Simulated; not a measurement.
Level of theory: PBE (plane waves to 420 eV, PAW).

Host crystal: rock-salt TiN, a metal or without a clear band gap (PBE).

Plane-averaged electrostatic potential energy along the normal, in eV from the Fermi level, for Zr on the 1x1 (100) surface of rock-salt TiN (cut with top plane N + Ti), one in a 2x2 cell, started at the site 'top N':

| z (Å) | V (eV) |
|---|---|
| 5.10 | 2.89 |
| 5.38 | 2.88 |
| 5.67 | 2.88 |
| 5.95 | 2.88 |
| 6.23 | 2.88 |
| 6.52 | 2.87 |
| 6.80 | 2.86 |
| 7.08 | 2.83 |
| 7.37 | 2.78 |
| 7.65 | 2.67 |
| 7.93 | 2.43 |
| 8.22 | 1.91 |
| 8.50 | 0.76 |
| 8.78 | -2.01 |
| 9.07 | -8.98 |
| 9.35 | -16.23 |
| 9.63 | -18.32 |
| 9.92 | -14.56 |
| 10.20 | -8.54 |
| 10.48 | -4.23 |
| 10.77 | -3.16 |
| 11.05 | -7.19 |
| 11.33 | -14.48 |
| 11.62 | -19.00 |
| 11.90 | -17.30 |
| 12.18 | -10.95 |
| 12.47 | -5.02 |
| 12.75 | -2.66 |
| 13.03 | -4.62 |
| 13.32 | -10.36 |
| 13.60 | -16.89 |
| 13.88 | -18.94 |
| 14.17 | -14.75 |
| 14.45 | -7.53 |
| 14.73 | -3.12 |
| 15.02 | -3.41 |
| 15.30 | -7.74 |
| 15.58 | -14.36 |
| 15.87 | -18.53 |
| 16.15 | -16.70 |
| 16.43 | -9.77 |
| 16.72 | -2.97 |
| 17.00 | -0.32 |
| 17.28 | -0.24 |
| 17.57 | -1.34 |
| 17.85 | -2.24 |
| 18.13 | -2.18 |
| 18.42 | -1.10 |
| 18.70 | 0.35 |
| 18.98 | 1.31 |
| 19.27 | 1.79 |
| 19.55 | 2.06 |
| 19.83 | 2.22 |
| 20.12 | 2.32 |
| 20.40 | 2.39 |
| 20.68 | 2.42 |
| 20.97 | 2.45 |
| 21.25 | 2.46 |
| 21.53 | 2.47 |
| 21.82 | 2.47 |
| 22.10 | 2.47 |
| 22.38 | 2.48 |

Slab: 33 atoms, 6.5 Å thick at the start under the adsorbate (thin: gaps and levels are the slab's own); k 5x5x1, smearing 0.1 eV, dipole-corrected; 16 atoms held, the rest relaxed; start symmetry kept, larger cells not searched; spin-polarised, no spin-orbit, no U, no dispersion correction. At the end it is bonded to N + 4 Ti. In PBE it is, or lies within 0.03 eV of, the lowest of the starts that converged.

The surface cell has an area of 36.07 Å². What dipole along the normal does the step between the two vacuum levels imply?

the top vacuum level lies 0.41 eV below the bottom one; p = −ε₀ A ΔV (ε₀ = 0.005526 e/(V·Å)) gives 0.08 e·Å a cell.
